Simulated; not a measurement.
**Stacking variants in As**

Consider As in the A7 type structure (space group R-3m, No. 166; a = 3.783 Å, c = 10.109 Å (hexagonal axes); layered).

Each stacking is fully relaxed; shifts [u, v] are in units of the layer's in-plane vectors (at 120° in hexagonal layers), while a₁, a₂ are such vectors taken at 60°.

Level of theory: PBE-D3(BJ) (plane waves to 420 eV, PAW, scalar-relativistic without spin-orbit coupling).

Notes on the quantities. energy relative to the base: σ→0; to 0.01 eV only: unlike meshes or grids.

```json
[
 {"case": "base", "energy relative to the base": "0.00 eV/atom", "volume per atom": "20.89 Å³"},
 {"case": "two layers a cell, second shifted by (a₁+a₂)/3, start P-3m1", "energy relative to the base": "…", "volume per atom": "…"},
 {"case": "one layer a cell, next layer shifted by (a₁+a₂)/3, start R-3m", "energy relative to the base": "+0.14 eV/atom", "volume per atom": "28.38 Å³"},
 {"case": "two layers a cell, second turned by 180° and shifted by 2(a₁+a₂)/3, start P6_3/mmc", "energy relative to the base": "+0.14 eV/atom", "volume per atom": "28.73 Å³"},
 {"case": "two layers a cell, second turned by 180° and shifted by [0, 0], start P6_3mc", "energy relative to the base": "+0.05 eV/atom", "volume per atom": "22.72 Å³"},
 {"case": "one layer a cell, next layer shifted by [0, 0], start P-3m1", "energy relative to the base": "+0.07 eV/atom", "volume per atom": "23.26 Å³"}
]
```

Complete the table.


- two layers a cell, second shifted by (a₁+a₂)/3, start P-3m1, energy relative to the base: +0.08 eV/atom
- two layers a cell, second shifted by (a₁+a₂)/3, start P-3m1, volume per atom: 24.38 Å³

Whether these cells are dynamically stable was not tested.

The program is a quantum-chemistry and plane-wave code.
